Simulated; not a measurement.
The reference is CdGeAs$_{2}$ in the chalcopyrite structure (space group I-42d, No. 122; a = 6.0477 Å, c = 11.4884 Å). Axes: x, y, z lie along a, b, c of the conventional cell.

Calculations: unnamed code, PBE, PAW, cutoff 420 eV, no SOC.

The change: the cell is compressed by 1.50 % along x with no lateral relaxation, atoms relaxed at fixed cell.

What does the calculation give for the energy relative to the base after the change?

The energy increases by 1.5 meV/atom.

What does the calculation give for the stress after the change?

The stress (xx, yy, zz, yz, xz, xy; compression positive) amounts to (1.21, 0.62, 0.65, 0.00, 0.00, 0.00) GPa.

The cells carry an imposed strain or load. No phonon test of stability was made.
